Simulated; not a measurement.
## Amorphous In22WO36

The cell was made by melting and quenching with the CHGNet potential and then relaxed with DFT. O atoms were pushed apart under 1.9 Å during the dynamics, to hinder bonds among them. The hot cell started wider than the set density and was brought back towards it in steps. It is the lowest in DFT energy of 2 quenches. It is a model cell: composition and starting density were chosen by hand, and all elements were melted together. No dispersion term was used.

Methods: PBE, scalar-relativistic without spin-orbit coupling; r2SCAN, scalar-relativistic without spin-orbit coupling; HSE06, scalar-relativistic without spin-orbit coupling. Geometry, pressure, stress and energy are those of the PBE run. Its sampling: a 2×2×2 Γ-centred mesh; Fermi-Dirac width 0.02 eV; no spin polarisation. Other functionals are single points at the zone centre (r2SCAN at 500 eV; exact exchange cut at the cell's faces), free to take moments where seeds were set. At PBE the levels at the filled edge of the gap are localised (band-tail or defect states).

The number of atoms in the cell is 59 and the density (volume relaxed, without dispersion) is 6.76 g/cm^3. The volume per atom comes out as 13.67 Å³. The pressure on a 2×2×2 Γ-centred mesh comes out as 0.23 GPa, the largest force and stress component on that mesh (the relaxation ran on the zone centre alone) comes out as 0.08 eV/Å and 0.3 GPa and the energy relative to bixbyite In2O3 + WO3 (P4/nmm) (lowest mix at this level among the phases computed, not always the ambient ones) is 146 meV/atom. The level gap on a 2×2×2 Γ-centred mesh (PBE) is 0.65 eV and the level gap at the zone centre (PBE) comes out as 0.67 eV. The level gap at the zone centre (r2SCAN) is 1.17 eV and the level gap at the zone centre (HSE06) is 2.16 eV.

Bonds are counted up to In-In 3.12 Å, In-W 3.08 Å, In-O 2.60 Å, W-W 3.04 Å, W-O 2.51 Å, O-O 1.58 Å. Two cations that share two anions don't count as bonded, nor two that share one unless they lie closer than In-In 3.04 Å, In-W 3.00 Å, W-W 2.95 Å.

```yaml
Mean coordination of In by anions: 5.41 (13 with 5, 9 with 6)
Mean coordination of W by anions: 6.00 (1 with 6)
Mean coordination of O: 3.47 (1 with 2, 17 with 3, 18 with 4)
Mean In-O bond: 2.207 Å (spread 0.107 Å, 119 counted)
Mean W-O bond: 1.965 Å (spread 0.148 Å, 6 counted)
```

Its density started from a set value of 6.68 g/cm³. Cooling (nominally 51 K/ps over its main leg) ran many orders faster than in experiment, which tends to leave more defects and strain. One small periodic cell is one sample of the glass; other quenches scatter about these values. Volume and shape were free in the relaxation.
